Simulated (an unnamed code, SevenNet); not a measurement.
For ZrO₂ (P4₂/nmc, No. 137; high-temperature phase), the machine-learned potential SevenNet-0 (trained on PBE and PBE+U data) gives:

```
Quantity              Result
-------------------  -------
lattice parameter a  3.643 Å
c axis length        5.311 Å
```

What does PBE0 (unnamed code, PAW) give for the same quantities?


- lattice constant a: 3.589 Å (falls by 1.5 %)
- lattice parameter c: 5.201 Å (shrinks by 2.1 %)

Changes are worked out from the printed values.

Unless a cell is named, each level is at its own relaxed cell (SevenNet-0 11.75, PBE0 11.16 Å³/atom).

The unnamed code's density-functional and Hartree–Fock values are scalar-relativistic unless marked +SOC, with PAW data made under PBE.
